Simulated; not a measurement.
Alloy series in AlP

Take AlP in the zinc blende structure (space group F-43m, No. 216) as the base.

```
CELL_PARAMETERS angstrom
      0.00000     2.75388     2.75388
      2.75388     0.00000     2.75388
      2.75388     2.75388     0.00000
ATOMIC_POSITIONS crystal
  P  0.25000 0.25000 0.25000
  Al 0.00000 0.00000 0.00000
```

The other end (x = 1) is BP in the zinc blende structure (space group F-43m, No. 216): 11.76 Å³/atom, gap 1.25 eV.

B replaces a fraction x of Al; each row is one arrangement (x, atoms in the cell, starting space group or random), fully relaxed.

Level of theory: PBE, PAW, cutoff 420 eV, no SOC.

```csv
B fraction x,volume per atom (Å³/atom)
0,20.885
"0.25 (Amm2, 8 atoms)",18.496
"0.333 (P3m1, 6 atoms)",17.837
"0.5 (R3m, 4 atoms)",16.192
"0.5 (I-42d, 8 atoms)",15.835
"0.5 (Pmn2_1, 8 atoms)",15.872
"0.667 (I-4m2, 6 atoms)",14.486
"0.75 (P-43m, 8 atoms)",?
1,11.762
```

Task: Fit V(x) = (1 − x) V(0) + x V(1) − b x(1 − x) with the ends held (b = 0 is Vegard's rule) to the rows shown and predict the withheld row.

Result: Least squares on the printed values gives b = 1.12 Å³/atom (largest residual 0.239 Å³/atom); this predicts a volume of 13.833 Å³/atom, against 14.043 Å³/atom from the straight line alone. The run gives 13.956 Å³/atom, 0.123 above the fit.

Each cell is one ordered arrangement of few atoms, which overstates ordering effects compared with a random alloy. Stability against distortions was not tested.
